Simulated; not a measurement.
**How the lattice parameter a of LaN (model structure, started from the HgO type, relaxed to rock salt, Fm-3m, No. 225; a is that of the conventional cubic cell with 8 atoms) moves with the method**

No measured value is used here.

```csv
level (code),value (Å)
LDA,5.216
PBEsol,5.253
r²SCAN,5.305
r²SCAN+rVV10,___
```

Task: Fill in the missing entries.

Result: 
- r²SCAN+rVV10, value (Å): 5.290

Cutoffs differ between the levels. The program's density-functional and Hartree–Fock values are scalar-relativistic unless marked +SOC, with PAW data made under PBE.

A model structure was made by putting elements into a prototype or built by hand; here it ended with the formula and space group of a phase in our tables.
